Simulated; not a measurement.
## Response to strain in ZnGeP2

The reference is ZnGeP2 in the chalcopyrite structure (space group I-42d, No. 122; a = 5.500 Å, c = 10.845 Å). Axes: x, y, z lie along a, b, c of the conventional cell.

Strains are applied to the cell and any free atomic positions relax.

Level of theory: PBE (PAW, scalar-relativistic without spin-orbit coupling).

Notes on the quantities. energy relative to the base: free energy F; pressure: mean of the normal stresses, compression positive.

| change | energy relative to the base | volume per atom | pressure |
|---|---|---|---|
| base | 0 meV/atom | 20.50 Å³ | 0.00 GPa |
| uniaxial strain ε_zz = +0.75 % | +0.4 meV/atom | 20.66 Å³ | -0.55 GPa |
| uniaxial strain ε_zz = +1.50 % | +1.7 meV/atom | 20.81 Å³ | -1.07 GPa |
| uniaxial strain ε_zz = +2.25 % | +3.8 meV/atom | 20.96 Å³ | -1.58 GPa |
| uniaxial strain ε_zz = +3.00 % | +6.7 meV/atom | 21.12 Å³ | -2.06 GPa |

Whether these cells are dynamically stable was not tested.
